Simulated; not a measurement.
What S → Os does to WS2

Base system: WS$_{2}$ in the 2H-MoS2 type structure (space group P6_3/mmc, No. 194; a = 3.170 Å, c = 12.493 Å; layered, stacked along the Cartesian z axis).

It is then changed as follows: Os takes the place of S on all its sites, then cell and atoms are relaxed.

Method: r2SCAN+rVV10/PAW, without spin-orbit coupling, earlier PAW set. Settings: 19×19×4 k-points, 0.05 eV Fermi–Dirac smearing, for the changed cell.

| quantity | base | changed | shift |
|---|---|---|---|
| volume per atom | 18.12 Å³ | 14.54 Å³ | -3.58 Å³ |
| density | 7.57 g/cm³ | 21.48 g/cm³ | +13.91 g/cm³ |
| lattice parameter a | 3.170 Å | 2.758 Å | -0.4126 Å |
| c/a ratio | 3.941 | 4.804 | +0.8636 |
| space group | P6_3/mmc (No. 194) | P6_3/mmc (No. 194) | – |
| shortest interatomic distance | 2.407 Å | 2.675 Å | +0.2686 Å |
| band gap | 1.13 eV | zero | – |

Final structure:

```xyz
6
Lattice="2.7577 0.0000 0.0000 -1.3788 2.3882 0.0000 0.0000 0.0000 13.2486" Properties=species:S:1:pos:R:3 pbc="T T T"
W      0.0000     1.5921     3.3121
W      1.3788     0.7961     9.9364
Os     0.0000     1.5921     7.6993
Os     1.3788     0.7961     1.0751
Os     1.3788     0.7961     5.5492
Os     0.0000     1.5921    12.1735
```

With W present, leaving out spin-orbit coupling can change the band edges. Whether these cells are dynamically stable was not tested. As relaxed here, Os2W is a hypothetical phase, not in the database extracts checked. All final runs are without spin polarisation. Os2W changed shape or symmetry markedly on relaxing and may have left the parent's structure type.
